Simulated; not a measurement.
The starting structures come from a database of crystals and need not be the phases stable at ambient conditions.

 Where the default PAW files enter, the runs use the earlier of the program's two default sets.

By LDA and PBEsol, the system below comes out a metal.

Consider the following.

```
CELL_PARAMETERS angstrom
      4.36006     0.00000     0.00000
     -2.18003     3.77592     0.00000
      2.18003     1.25864     3.55997
ATOMIC_POSITIONS crystal
  Cu 0.00000 0.50000 0.50000
  Cu 0.50000 0.25000 0.25000
  Cu 0.50000 0.75000 0.75000
  Sn 0.00000 0.00000 0.00000
```

Space group of this cell: Fm-3m. The cell is taken as given; by PBEsol its mean pressure is -6.3 GPa.

The current runs along the normal of the first two printed vectors, the (111) plane. All runs by the program, plane waves and PAW, without spin-orbit coupling; the base is PBEsol.

| run | mean pressure (GPa) | G/A, both spins (10¹⁵ S/m²) |
|---|---|---|
| base | -6.3 | 0.72 |
| all lengths scaled by 0.98 | 0.7 | 0.76 |
| all lengths scaled by 1.02 | -11.0 | ? |
| lda in place of pbesol | -10.4 | 0.72 |
| lengths across the current scaled by 0.98, ions clamped | -1.8 | 0.75 |
| lengths across the current scaled by 1.02, ions clamped | -9.6 | ? |
| lengths along the current scaled by 0.97, ions clamped | -2.9 | 0.74 |
| lengths along the current scaled by 1.03, ions clamped | -8.7 | ? |

Q: Some entries are withheld; supply them.

A: 
- all lengths scaled by 1.02, G/A, both spins (10¹⁵ S/m²): 0.69
- lengths across the current scaled by 1.02, ions clamped, G/A, both spins (10¹⁵ S/m²): 0.71
- lengths along the current scaled by 1.03, ions clamped, G/A, both spins (10¹⁵ S/m²): 0.71
